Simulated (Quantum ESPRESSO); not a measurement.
**A short convergence ladder for KNbO3 (Amm2, 5 atoms in the cell)**

```
KNbO3
1.0
    4.01838     0.00000     0.00000
    0.00000     2.88219     2.89245
    0.00000    -2.88219     2.89245
K Nb O
1 1 3
Direct
  0.50000   0.51195   0.51195
  0.00000   0.99964   0.99964
  0.00000   0.53341   0.02871
  0.00000   0.02871   0.53341
  0.50000   0.03430   0.03430
```

Base method: LDA (PZ), GBRV 1.5 ultrasoft (LDA) pseudopotentials (plane waves; Quantum ESPRESSO).

Base settings: ecutwfc = 40 Ry; ecutrho = 320 Ry; occupations = fixed; potentials = {K: k_lda_v1.4.uspp.F.UPF, Nb: nb_lda_v1.uspp.F.UPF, O: o_lda_v1.2.uspp.F.UPF}; K_POINTS = automatic 3 3 3 0 0 0; nbnd = 28; conv_thr = 1e-10 Ry; mixing_beta = 0.7.

**Zone-centre phonons against the cutoff**

In this ladder: ph.x.tr2_ph = 1e-14; ph.x.fildyn = dyn.G; ph.x.epsil = true; dynmat.x.fildyn = dyn.G; dynmat.x.asr = simple. Moved along: ecutrho.

The mesh stays at the base's, so the ladder's end is converged at best in this setting alone.

Frequencies are those of the unrelaxed cell, without the LO-TO term of polar crystals.

Only quantities that move along the ladder and can be compared are tabulated.

| ecutwfc | highest zone-centre frequency (cm⁻¹) | lowest optical frequency (cm⁻¹) | largest Born charge (mean of the diagonal) (e) | mean ε∞ |
|---|---|---|---|---|
| 20 Ry | 511.1 | 163.6 | 7.964 | 5.890 |
| 28 Ry | 525.0 | 148.4 | 8.055 | 5.831 |
| 34 Ry | 520.9 | 153.9 | 8.128 | 5.844 |
| 40 Ry | 521.6 | 151.4 | 8.150 | 5.847 |

Coarsest ecutwfc that holds the highest zone-centre frequency within 5 cm⁻¹ of the last step, with all finer ones: 28 Ry; the step before is off by 10 cm⁻¹.

Coarsest ecutwfc that holds the largest Born charge (mean of the diagonal) within 0.05 e of the last step, with all finer ones: 34 Ry; the step before is off by 0.094 e.

Coarsest ecutwfc that holds the lowest optical frequency within 5 cm⁻¹ of the last step, with all finer ones: 28 Ry; the step before is off by 12 cm⁻¹.

On the base run: the starting cell comes from a database of computed structures (which also holds hypothetical and non-ambient phases and stackings), without a prior relaxation at this level. Its lattice was rescaled by up to half a per cent. In the base run, with a pressure of about -12 GPa the cell is away from its equilibrium volume at this level.
